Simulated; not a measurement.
Start of a relaxation of GaAs/Ga0.5In0.5P zinc blende (001) superlattice on GaAs (the alloy is one fixed pattern in a 16-atom cell, repeated, and so ordered):

```
CELL_PARAMETERS angstrom
      8.12834     0.00000     0.00000
      0.00000     8.12834     0.00000
      0.00000     0.00000    34.37418
ATOMIC_POSITIONS crystal
  Ga 0.00000 0.00000 0.00000
  Ga 0.00000 0.50000 0.00000
  Ga 0.50000 0.00000 0.00000
  Ga 0.50000 0.50000 0.00000
  As 0.25000 0.00000 0.04176
  As 0.25000 0.50000 0.04176
  As 0.75000 0.00000 0.04176
  As 0.75000 0.50000 0.04176
  Ga 0.25000 0.25000 0.08352
  Ga 0.25000 0.75000 0.08352
  Ga 0.75000 0.25000 0.08352
  Ga 0.75000 0.75000 0.08352
  As 0.00000 0.25000 0.12528
  As 0.00000 0.75000 0.12528
  As 0.50000 0.25000 0.12528
  As 0.50000 0.75000 0.12528
  Ga 0.00000 0.00000 0.16704
  Ga 0.00000 0.50000 0.16704
  Ga 0.50000 0.00000 0.16704
  Ga 0.50000 0.50000 0.16704
  As 0.25000 0.00000 0.20880
  As 0.25000 0.50000 0.20880
  As 0.75000 0.00000 0.20880
  As 0.75000 0.50000 0.20880
  Ga 0.25000 0.25000 0.25056
  Ga 0.25000 0.75000 0.25056
  Ga 0.75000 0.25000 0.25056
  Ga 0.75000 0.75000 0.25056
  As 0.00000 0.25000 0.29231
  As 0.00000 0.75000 0.29231
  As 0.50000 0.25000 0.29231
  As 0.50000 0.75000 0.29231
  Ga 0.00000 0.00000 0.33407
  Ga 0.00000 0.50000 0.33407
  Ga 0.50000 0.00000 0.33407
  Ga 0.50000 0.50000 0.33407
  As 0.25000 0.00000 0.37583
  As 0.25000 0.50000 0.37583
  As 0.75000 0.00000 0.37583
  As 0.75000 0.50000 0.37583
  Ga 0.25000 0.25000 0.41759
  Ga 0.25000 0.75000 0.41759
  Ga 0.75000 0.25000 0.41759
  Ga 0.75000 0.75000 0.41759
  As 0.00000 0.25000 0.45935
  As 0.00000 0.75000 0.45935
  As 0.50000 0.25000 0.45935
  As 0.50000 0.75000 0.45935
  In 0.00000 0.00000 0.50111
  In 0.00000 0.50000 0.50111
  Ga 0.50000 0.00000 0.50111
  Ga 0.50000 0.50000 0.50111
  P  0.25000 0.00000 0.54269
  P  0.25000 0.50000 0.54269
  P  0.75000 0.00000 0.54269
  P  0.75000 0.50000 0.54269
  In 0.25000 0.25000 0.58426
  Ga 0.25000 0.75000 0.58426
  In 0.75000 0.25000 0.58426
  Ga 0.75000 0.75000 0.58426
  P  0.00000 0.25000 0.62583
  P  0.00000 0.75000 0.62583
  P  0.50000 0.25000 0.62583
  P  0.50000 0.75000 0.62583
  In 0.00000 0.00000 0.66741
  In 0.00000 0.50000 0.66741
  Ga 0.50000 0.00000 0.66741
  Ga 0.50000 0.50000 0.66741
  P  0.25000 0.00000 0.70898
  P  0.25000 0.50000 0.70898
  P  0.75000 0.00000 0.70898
  P  0.75000 0.50000 0.70898
  In 0.25000 0.25000 0.75056
  Ga 0.25000 0.75000 0.75056
  In 0.75000 0.25000 0.75056
  Ga 0.75000 0.75000 0.75056
  P  0.00000 0.25000 0.79213
  P  0.00000 0.75000 0.79213
  P  0.50000 0.25000 0.79213
  P  0.50000 0.75000 0.79213
  In 0.00000 0.00000 0.83370
  In 0.00000 0.50000 0.83370
  Ga 0.50000 0.00000 0.83370
  Ga 0.50000 0.50000 0.83370
  P  0.25000 0.00000 0.87528
  P  0.25000 0.50000 0.87528
  P  0.75000 0.00000 0.87528
  P  0.75000 0.50000 0.87528
  In 0.25000 0.25000 0.91685
  Ga 0.25000 0.75000 0.91685
  In 0.75000 0.25000 0.91685
  Ga 0.75000 0.75000 0.91685
  P  0.00000 0.25000 0.95843
  P  0.00000 0.75000 0.95843
  P  0.50000 0.25000 0.95843
  P  0.50000 0.75000 0.95843
```

The numbers are results of PBE (plane waves to 420 eV, PAW), not measurements. No spin–orbit coupling. Its k-point mesh 4×4×1, Fermi–Dirac width 0.01 eV.

Held fixed: cell quantities a, b, angles; free forces relaxed under 0.025 eV/Å.

Task: What does it relax into, and how much energy is released?

Result: The energy falls by 2.633 eV, and the end has space group Pmm2, which the start had and the run cannot lower.

```
CELL_PARAMETERS angstrom
      8.12834     0.00000     0.00000
      0.00000     8.12834     0.00000
      0.00000     0.00000    34.36424
ATOMIC_POSITIONS crystal
  Ga 0.00000 0.99620 0.99791
  Ga 0.00000 0.50380 0.99791
  Ga 0.50000 0.99590 0.99927
  Ga 0.50000 0.50410 0.99927
  As 0.24863 0.99738 0.04031
  As 0.24863 0.50262 0.04031
  As 0.75137 0.99738 0.04031
  As 0.75137 0.50262 0.04031
  Ga 0.24929 0.25000 0.08143
  Ga 0.24920 0.75000 0.08251
  Ga 0.75071 0.25000 0.08143
  Ga 0.75080 0.75000 0.08251
  As 0.00000 0.25000 0.12350
  As 0.00000 0.75000 0.12424
  As 0.50000 0.25000 0.12326
  As 0.50000 0.75000 0.12396
  Ga 0.00000 0.00057 0.16551
  Ga 0.00000 0.49943 0.16551
  Ga 0.50000 0.00054 0.16548
  Ga 0.50000 0.49946 0.16548
  As 0.24972 0.00023 0.20725
  As 0.24972 0.49977 0.20725
  As 0.75028 0.00023 0.20725
  As 0.75028 0.49977 0.20725
  Ga 0.24937 0.25000 0.24899
  Ga 0.24941 0.75000 0.24905
  Ga 0.75063 0.25000 0.24899
  Ga 0.75059 0.75000 0.24905
  As 0.00000 0.25000 0.29104
  As 0.00000 0.75000 0.29130
  As 0.50000 0.25000 0.29024
  As 0.50000 0.75000 0.29055
  Ga 0.00000 0.00075 0.33313
  Ga 0.00000 0.49925 0.33313
  Ga 0.50000 0.00086 0.33197
  Ga 0.50000 0.49914 0.33197
  As 0.25282 0.00145 0.37431
  As 0.25282 0.49855 0.37431
  As 0.74718 0.00145 0.37431
  As 0.74718 0.49855 0.37431
  Ga 0.25436 0.25000 0.41685
  Ga 0.25463 0.75000 0.41541
  Ga 0.74564 0.25000 0.41685
  Ga 0.74537 0.75000 0.41541
  As 0.00000 0.25000 0.45644
  As 0.00000 0.75000 0.45419
  As 0.50000 0.25000 0.46097
  As 0.50000 0.75000 0.45883
  In 0.00000 0.99540 0.50314
  In 0.00000 0.50460 0.50314
  Ga 0.50000 0.99542 0.50230
  Ga 0.50000 0.50458 0.50230
  P  0.26443 0.98926 0.54415
  P  0.26443 0.51074 0.54415
  P  0.73557 0.98926 0.54415
  P  0.73557 0.51074 0.54415
  In 0.25980 0.25000 0.58649
  Ga 0.25906 0.75000 0.58496
  In 0.74020 0.25000 0.58649
  Ga 0.74094 0.75000 0.58496
  P  0.00000 0.25000 0.62759
  P  0.00000 0.75000 0.62043
  P  0.50000 0.25000 0.63436
  P  0.50000 0.75000 0.62720
  In 0.00000 0.99030 0.66876
  In 0.00000 0.50970 0.66876
  Ga 0.50000 0.99126 0.66935
  Ga 0.50000 0.50874 0.66935
  P  0.26325 0.98679 0.71052
  P  0.26325 0.51321 0.71052
  P  0.73675 0.98679 0.71052
  P  0.73675 0.51321 0.71052
  In 0.25974 0.25000 0.75229
  Ga 0.25873 0.75000 0.75168
  In 0.74026 0.25000 0.75229
  Ga 0.74127 0.75000 0.75168
  P  0.00000 0.25000 0.79343
  P  0.00000 0.75000 0.78661
  P  0.50000 0.25000 0.80065
  P  0.50000 0.75000 0.79383
  In 0.00000 0.99011 0.83450
  In 0.00000 0.50989 0.83450
  Ga 0.50000 0.99089 0.83609
  Ga 0.50000 0.50911 0.83609
  P  0.26051 0.98544 0.87679
  P  0.26051 0.51456 0.87679
  P  0.73949 0.98544 0.87679
  P  0.73949 0.51456 0.87679
  In 0.25419 0.25000 0.91767
  Ga 0.25430 0.75000 0.91863
  In 0.74581 0.25000 0.91767
  Ga 0.74570 0.75000 0.91863
  P  0.00000 0.25000 0.96124
  P  0.00000 0.75000 0.95702
  P  0.50000 0.25000 0.96335
  P  0.50000 0.75000 0.95901
```
